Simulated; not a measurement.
A set of related cells and their work function (top / bottom face where they differ).

Cell A: a sheet of composition Ta2 laid out as a (110) plane of Ta (bcc, Im-3m), 2 atoms, oblique cell of 3.32 × 2.88 Å (7.8 Å²), symmetry Cmme within 0.02 Å, 2.1 Å thick under 16 Å of vacuum, in-plane vectors held at the crystal's; planes from bottom to top: Ta × 2; all atoms within 0.5 Å of the crystal's sites, in a cell too small to show a reconstruction; a model cell; spin state with PBE: run without spin, k-point mesh 17×20×1.
```xyz
2
Lattice="3.3204 0.0000 0.0000 1.6602 2.3479 0.0000 0.0000 0.0000 18.3479" Properties=species:S:1:pos:R:3 pbc="T T T"
Ta     1.6602     0.0000     8.1024
Ta     0.0000     0.0000    10.2455
```

Cell B: a slab of Ta (bcc, Im-3m) cut along (110), 4 atoms, oblique cell of 3.32 × 2.88 Å (7.8 Å²), symmetry Cmme within 0.02 Å, 6.8 Å thick under 16 Å of vacuum, in-plane vectors held at the crystal's; planes from bottom to top: Ta × 4; all atoms within 0.5 Å of the crystal's sites, in a cell too small to show a reconstruction; spin state with PBE: run without spin, k-point mesh 17×20×1.
```
CELL_PARAMETERS angstrom
      3.32043     0.00000     0.00000
      1.66022     2.34790     0.00000
      0.00000     0.00000    23.04370
ATOMIC_POSITIONS crystal
  Ta 0.50000 0.00000 0.35181
  Ta 0.00000 0.00000 0.44895
  Ta 0.50000 0.00000 0.55105
  Ta 0.00000 0.00000 0.64819
```

Cell C: a slab of Ta (bcc, Im-3m) cut along (110), 8 atoms, oblique cell of 3.32 × 2.88 Å (7.8 Å²), symmetry Cmme within 0.02 Å, 16.2 Å thick under 16 Å of vacuum, in-plane vectors held at the crystal's; planes from bottom to top: Ta × 8; all atoms within 0.5 Å of the crystal's sites, in a cell too small to show a reconstruction; spin state with PBE: run without spin, k-point mesh 17×20×1.
```xyz
8
Lattice="3.3204 0.0000 0.0000 1.6602 2.3479 0.0000 0.0000 0.0000 32.4353" Properties=species:S:1:pos:R:3 pbc="T T T"
Ta     1.6602     0.0000     8.1042
Ta     0.0000     0.0000    10.3481
Ta     1.6602     0.0000    12.6966
Ta     0.0000     0.0000    15.0431
Ta     1.6602     0.0000    17.3922
Ta     0.0000     0.0000    19.7387
Ta     1.6602     0.0000    22.0872
Ta     0.0000     0.0000    24.3311
```

All numbers come from an electronic-structure code, plane waves with PAW, its PAW set soft_1, cutoff 420 eV, 500 eV for r2SCAN. The structures are at rest with PBE, within the held lattices; other levels are single points on them. Neutral cells; Fermi-Dirac smearing of at most 0.10 eV in the solids, energies taken to zero width. The lattices are those relaxed with PBE or held as stated, so at other levels the solids can be strained, which adds to the spread. Cells are local rest points, mostly with their start's symmetry. Spin-orbit coupling is left out. No correction for cell size. A dispersion term ran beside these levels; it doesn't touch the electrons. Vacuum level less Fermi level; the slabs are metallic.

Problem. Predict the work function (top / bottom face where they differ) (eV) of each cell with r2SCAN.

Solution. 
| cell | r2SCAN |
|---|---|
| A | 4.68 |
| B | 4.86 |
| C | 4.83 |

With r2SCAN the top face's value is lowest for A and highest for B.

Problem. And at the other levels?

Solution. 
```csv
system,PBE
A,4.58
B,4.75
C,4.73
```

With PBE the top face's value is lowest for A and highest for B.
